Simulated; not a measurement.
Surface energy of the (11-22) surface of hcp Cd in its 1x1 cell, outermost plane spacing 1.34 Å in the ideal cut, worked from total energies, which count from the potentials' own zero.

Calculation: PBE (plane waves to 420 eV, PAW).

Model: 18-atom slab, 10.7 Å thick at the start, 7x6x1 mesh, Fermi-Dirac 0.1 eV, dipole correction, all atoms relaxed, which moved some by up to 1.1 Å, so that the faces are far from the ideal cut; symmetry of the start imposed; no spin, no spin-orbit, no U.

```
quantity                                               value
-------------------------------------------  ---------------
slab, Cd18                                   -148578.1943 eV
bulk cell, Cd2, on the slab's in-plane mesh   -16508.9053 eV
area of one face                                   34.005 Å²
```

Problem. What surface energy follows, as the mean over the slab's two faces?

Solution. the slab holds N = 9 bulk cells, so E(slab) − N·E(bulk) = 1.953 eV. Divided by 2A = 68.01 Å² this is 28.7 meV/Å², and with 1 eV/Å² = 16.02 J/m², γ = 0.46 J/m².
